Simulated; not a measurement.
Take Ni$_{2}$Si (space group Pnma, No. 62; a = 5.020 Å, b = 3.731 Å, c = 7.077 Å; non-magnetic) as the base.

Structures relaxed with the program, PBE, PAW, cutoff 420 eV, no SOC.

Base:

Simulated powder pattern, Cu Kα1, λ = 1.54056 Å (kinematic, ideal powder, no thermal factors, no anomalous dispersion; the 14 strongest lines at most, above 2 %, up to 2θ = 90°):

```
2θ (°)  I/Imax (%)    hkl
------  ----------  -----
32.44           25  (111)
39.39           48  (112)
42.30           34  (103)
43.41           73  (210)
44.21           40  (202)
45.36           91  (211)
45.45          100  (013)
48.77           65  (020)
49.12           27  (113)
53.25           26  (203)
67.92           20  (222)
75.08           17  (223)
83.58           20  (314)
88.88           20  (033)
```

Now apply this change: cell and atoms relaxed at a pressure of 4.2 GPa.

Problem. Where do the lines fall after the change?

Solution. 
Simulated powder pattern, Cu Kα1, λ = 1.54056 Å (kinematic, ideal powder, no thermal factors, no anomalous dispersion; the 14 strongest lines at most, above 2 %, up to 2θ = 90°):

| 2θ (°) | I/Imax (%) | hkl |
|---|---|---|
| 32.66 | 25 | (111) |
| 39.64 | 43 | (112) |
| 42.58 | 31 | (103) |
| 43.85 | 72 | (210) |
| 44.65 | 40 | (202) |
| 45.69 | 100 | (013) |
| 45.80 | 86 | (211) |
| 49.01 | 63 | (020) |
| 49.43 | 26 | (113) |
| 53.72 | 26 | (203) |
| 68.45 | 20 | (222) |
| 75.66 | 17 | (223) |
| 84.43 | 18 | (314) |
| 89.47 | 18 | (231) |

The indices refer to the base's conventional cell; one index is shown for lines that coincide.

Load acts through the strain it causes; cell and atoms are relaxed under it. Whether these cells are dynamically stable was not tested. Starting moments died away, wholly or in part, for the base; another magnetic solution may exist. All final runs are without spin polarisation.
